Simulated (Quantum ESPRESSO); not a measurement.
# Input and output of a self-consistent single point for Ta (Im-3m, 1 atom in the cell) (Quantum ESPRESSO)

Level of theory: PBE, PSlibrary ultrasoft (PBE) pseudopotentials (plane waves; Quantum ESPRESSO 7.5).

The input file:

```fortran
&control
 calculation = 'scf'
 prefix = 'ta'
 outdir = './tmp/'
 pseudo_dir = './'
 tprnfor = .true.
 tstress = .true.
/
&system
 ibrav = 0
 nat = 1
 ntyp = 1
 ecutwfc = 50
 ecutrho = 300
 occupations = 'smearing'
 smearing = 'fd'
 degauss = 0.0036749
/
&electrons
 conv_thr = 1.0e-11
 mixing_beta = 0.3
/
ATOMIC_SPECIES
Ta   180.9479  Ta.pbe-spn-rrkjus_psl.1.0.0.UPF
ATOMIC_POSITIONS angstrom
Ta    0.0000000000    0.0000000000    0.0000000000
K_POINTS automatic
14 14 14  0 0 0
CELL_PARAMETERS angstrom
  -1.6500000000     1.6500000000     1.6500000000
   1.6500000000    -1.6500000000     1.6500000000
   1.6500000000     1.6500000000    -1.6500000000
```

Output (repeated stretches shortened):

```
     Message from routine setup:
     using ibrav=0 with symmetry is DISCOURAGED, use correct ibrav instead
     G-vector sticks info
     --------------------
     sticks:   dense  smooth     PW     G-vecs:    dense   smooth      PW
     Sum         657     437    173                10641     5775    1433

     bravais-lattice index     =            0
     lattice parameter (alat)  =       5.4006  a.u.
     unit-cell volume          =     121.2574 (a.u.)^3
     number of atoms/cell      =            1
     number of atomic types    =            1
     number of electrons       =        13.00
     number of Kohn-Sham states=           11
     kinetic-energy cutoff     =      50.0000  Ry
     charge density cutoff     =     300.0000  Ry
     scf convergence threshold =      1.0E-11
     mixing beta               =       0.3000
     number of iterations used =            8  plain     mixing
     Exchange-correlation= PBE
                           (   1   4   3   4   0   0   0)

     crystal axes: (cart. coord. in units of alat)
               a(1) = (  -0.577350   0.577350   0.577350 )
               a(2) = (   0.577350  -0.577350   0.577350 )
               a(3) = (   0.577350   0.577350  -0.577350 )

     reciprocal axes: (cart. coord. in units 2 pi/alat)
               b(1) = (  0.000000  0.866025  0.866025 )
               b(2) = (  0.866025  0.000000  0.866025 )
               b(3) = (  0.866025  0.866025  0.000000 )

     ./Ta.pbe-spn-rrkjus_psl.1.0.0.UPF
     Pseudo is Ultrasoft + core correction, Zval = 13.0
     Using radial grid of 1273 points,  6 beta functions with:
     Q(r) pseudized with 0 coefficients

     atomic species   valence    mass     pseudopotential
     Ta               13.00   180.94790     Ta( 1.00)

     48 Sym. Ops., with inversion, found

   Cartesian axes

     site n.     atom                  positions (alat units)
         1        Ta     tau(   1) = (   0.0000000   0.0000000   0.0000000  )

     number of k points=   104  Fermi-Dirac smearing, width (Ry)=  0.0037

     Number of k-points >= 100: set verbosity='high' to print them.

     Dense  grid:    10641 G-vectors     FFT dimensions: (  30,  30,  30)

     Smooth grid:     5775 G-vectors     FFT dimensions: (  25,  25,  25)

     Initial potential from superposition of free atoms

     starting charge      12.9992, renormalised to      13.0000

     Self-consistent Calculation

     iteration #  1     ecut=    50.00 Ry     beta= 0.30
     Davidson diagonalization with overlap
     ethr =  1.00E-02,  avg # of iterations =  3.3

     Threshold (ethr) on eigenvalues was too large:
     Diagonalizing with lowered threshold

     Davidson diagonalization with overlap
     ethr =  1.67E-04,  avg # of iterations =  1.8

     total energy              =    -140.28841161 Ry
     estimated scf accuracy    <       0.02361856 Ry

     iteration #  2     ecut=    50.00 Ry     beta= 0.30
     Davidson diagonalization with overlap
     ethr =  1.82E-04,  avg # of iterations =  1.1

     total energy              =    -140.28562417 Ry
     estimated scf accuracy    <       0.00758164 Ry

     iteration #  3     ecut=    50.00 Ry     beta= 0.30
     Davidson diagonalization with overlap
     ethr =  5.83E-05,  avg # of iterations =  2.0

     total energy              =    -140.28691830 Ry
     estimated scf accuracy    <       0.00027257 Ry

   [... 7 blocks of this kind left out ...]

     iteration # 11     ecut=    50.00 Ry     beta= 0.30
     Davidson diagonalization with overlap
     ethr =  2.41E-11,  avg # of iterations =  1.0

     total energy              =    -140.28692954 Ry
     estimated scf accuracy    <          2.6E-09 Ry

     iteration # 12     ecut=    50.00 Ry     beta= 0.30
     Davidson diagonalization with overlap
     ethr =  2.00E-11,  avg # of iterations =  2.0

     End of self-consistent calculation

     Number of k-points >= 100: set verbosity='high' to print the bands.

     the Fermi energy is    18.5847 ev

!    total energy              =    -140.28692954 Ry
     estimated scf accuracy    <          1.0E-12 Ry
     smearing contrib. (-TS)   =      -0.00060211 Ry
     internal energy E=F+TS    =    -140.28632743 Ry

     The total energy is F=E-TS. E is the sum of the following terms:
     one-electron contribution =     -15.13896281 Ry
     hartree contribution      =      14.19675374 Ry
     xc contribution           =     -40.71984572 Ry
     ewald contribution        =     -98.62427264 Ry

     convergence has been achieved in  12 iterations

     Forces acting on atoms (cartesian axes, Ry/au):

     atom    1 type  1   force =     0.00000000    0.00000000    0.00000000

     Total force =     0.000000     Total SCF correction =     0.000000

          total   stress  (Ry/bohr**3)                   (kbar)     P=       22.02
   0.00014972  -0.00000000  -0.00000000           22.02       -0.00       -0.00
  -0.00000000   0.00014972  -0.00000000           -0.00       22.02       -0.00
  -0.00000000  -0.00000000   0.00014972           -0.00       -0.00       22.02

   JOB DONE.
```

The run converged in 12 iterations.

The starting cell has typed, rounded lattice constants, without a prior relaxation at this level. Spin polarisation is off.
